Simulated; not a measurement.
```xyz
2
Lattice="3.9462 0.0000 0.0000 0.0000 5.5808 0.0000 1.9731 2.7904 1.9731" Properties=species:S:1:pos:R:3 pbc="T T T"
Ba     0.0000     0.0000     0.0000
O      0.0000     2.7904     0.0000
```

Space group of this cell: Fm-3m, rock salt. The cell is taken as given; by r2SCAN its mean pressure is -1.4 GPa.

Transport runs along the normal of the first two printed cell vectors, the (110) plane of the conventional cell.

The gap is the functional's own. No spin-orbit coupling. Mid-gap values are interpolated on the energy grid.

### Question
Compute, with r2SCAN run with an electronic-structure code, the band gap and the smallest decay constant κ at mid-gap.

### Answer
Gap 2.44 eV on a 16×16×16 mesh; κ = 0.315 1/Å, at the zone centre.
